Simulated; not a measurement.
Take AlN in the zinc blende structure (space group F-43m, No. 216) as the base.

```xyz
2
Lattice="0.0000 2.2016 2.2016 2.2016 0.0000 2.2016 2.2016 2.2016 0.0000" Properties=species:S:1:pos:R:3 pbc="T T T"
Al     0.0000     0.0000     0.0000
N      1.1008     1.1008     1.1008
```

Cartesian axes are those of the cell as printed.

Level of theory: DFT with PBE, PAW potentials and a 420 eV plane-wave cutoff, no SOC.

Before the change:

| Item | Value |
|---|---|
| Electron mass | 0.53 mₑ along k, 0.33 mₑ across (at X) |
| Volume per atom | 10.67 Å³ |

Now apply this change: biaxial strain −1.50 %, plane normal [001], relaxed out of plane (Cartesian); in-plane vectors clamped, the third vector and the atoms free.

### Question
Estimate the effect on the electron mass and volume per atom.

### Answer
The electron mass goes from 0.53 mₑ along k, 0.33 mₑ across (at X) to 0.52 mₑ along k, 0.33 mₑ across (at X); the volume per atom decreases by 0.16 Å³, from 10.67 Å³ to 10.51 Å³.

The levels and masses belong to the bands next to the band gap. Effective masses come from finite differences of ±0.01 Å⁻¹. Along k means along the line from Γ to the band edge. Whether these cells are dynamically stable was not tested. This is not the structure that AlN has at room temperature and ambient pressure.
